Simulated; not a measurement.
## Response to strain in CdS

Base system: CdS in the zinc blende structure (space group F-43m, No. 216).

```
CELL_PARAMETERS angstrom
      0.00000     2.96333     2.96333
      2.96333     0.00000     2.96333
      2.96333     2.96333     0.00000
ATOMIC_POSITIONS crystal
  Cd 0.00000 0.00000 0.00000
  S  0.25000 0.25000 0.25000
```

Cartesian axes are those of the cell as printed.

Strains are applied to the cell and any free atomic positions relax.

Computed with PBE, scalar-relativistic without spin-orbit coupling.

Notes on the quantities. energy relative to the base: free energy F; pressure: mean of the normal stresses, compression positive.

```csv
variant,energy relative to the base,pressure,volume per atom
base,0 meV/atom,0.00 GPa,26.02 Å³
uniaxial strain ε_zz = −2.00 %,?,?,25.50 Å³
uniaxial strain ε_zz = −1.50 %,+1.2 meV/atom,0.83 GPa,25.63 Å³
uniaxial strain ε_zz = −1.00 %,+0.5 meV/atom,0.55 GPa,25.76 Å³
uniaxial strain ε_zz = −0.50 %,+0.1 meV/atom,0.27 GPa,25.89 Å³
uniaxial strain ε_zz = +1.00 %,+0.5 meV/atom,-0.52 GPa,26.28 Å³
uniaxial strain ε_zz = +1.50 %,+1.2 meV/atom,-0.77 GPa,26.41 Å³
uniaxial strain ε_zz = +2.00 %,+2.1 meV/atom,-1.02 GPa,26.54 Å³
uniaxial strain ε_zz = +2.50 %,+3.3 meV/atom,-1.26 GPa,26.67 Å³
uniaxial strain ε_zz = +3.00 %,+4.8 meV/atom,-1.49 GPa,26.80 Å³
```

Q: Some entries are withheld; estimate them.

A: 
- uniaxial strain ε_zz = −2.00 %, energy relative to the base: +2.2 meV/atom
- uniaxial strain ε_zz = −2.00 %, pressure: 1.12 GPa

Whether these cells are dynamically stable was not tested.
